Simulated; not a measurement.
The starting structures come from a database of crystals and need not be the phases stable at ambient conditions.

Tunnelling through a barrier is set by its complex band structure: the current falls as exp(−2κd) with the smallest κ.

Data:

```yaml
crystal:
  lattice:
    - [2.50514, 0.00274, 0.00415]
    - [1.24764, 2.17235, 0.00392]
    - [0.63375, -1.08223, 3.33474]
  atoms:
    - { symbol: B, position: [0.00257, 0.99778, 0.00660] }
    - { symbol: N, position: [0.33609, 0.33130, 0.00659] }
```

Space group of this cell: Cm. The cell was relaxed by PBE-D3(BJ); by r2SCAN its mean pressure is -1.3 GPa.

Transport runs along the normal of the first two printed cell vectors.

No gap correction and no spin-orbit coupling; mid-gap values are interpolated between computed energies.

Q: State the band gap and the smallest decay constant κ at mid-gap according to r2SCAN.

A: Gap 4.00 eV on a 14×14×14 mesh; κ = 0.417 1/Å, at the zone centre.
